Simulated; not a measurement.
Starting structure for a constructed model of the (100) surface of fcc Ni, ferromagnetic, a layer of Mn in place of the second plane (bottom of the slab: a bare face, its two planes held).

```
CELL_PARAMETERS angstrom
      2.48857     0.00000     0.00000
      0.00000     2.48857     0.00000
      0.00000     0.00000    25.00000
ATOMIC_POSITIONS crystal
  Ni 0.50000 0.50000 0.32043
  Ni 0.00000 0.00000 0.39082
  Ni 0.50000 0.50000 0.46121
  Ni 0.00000 0.00000 0.53159
  Mn 0.50000 0.50000 0.60558
  Ni 0.00000 0.00000 0.67957
```

The numbers are results of PBE (plane waves to 420 eV, PAW), not measurements.

Slab: 6 atoms, 9.0 Å thick at the start (thin: gaps and levels are the slab's own); k 15x15x1, smearing 0.1 eV, dipole-corrected; 2 atoms held, the rest relaxed; held to the start's symmetry, so lower structures may exist; spin-polarised, started with the Mn and Ni moments parallel (the cell has one Mn, so antiferromagnetic order within the Mn layer is shut out and may lie lower), no spin-orbit, no U. Held atoms (counted from 1): 1, 2.

Q: Which atoms move most when this structure relaxes, how far, and what energy is gained?

A: the energy falls by 0.051 eV. The run ends with a moment of 4.9 μB a cell. It is one candidate, not shown to be the stable structure of the face. Moves over a fifth of the largest (Å, atoms counted from 1):

| atom | Δx | Δy | Δz |
|---|---|---|---|
| Ni6 | 0.00 | 0.00 | -0.17 |

Path of the relaxation:

```
step  E − E_final (eV)  largest force component (eV/Å)
----  ----------------  ------------------------------
1                0.051                           0.588
2                0.021                           0.394
3                0.001                           0.088
4                0.000                           0.012
5                0.000                           0.012
```
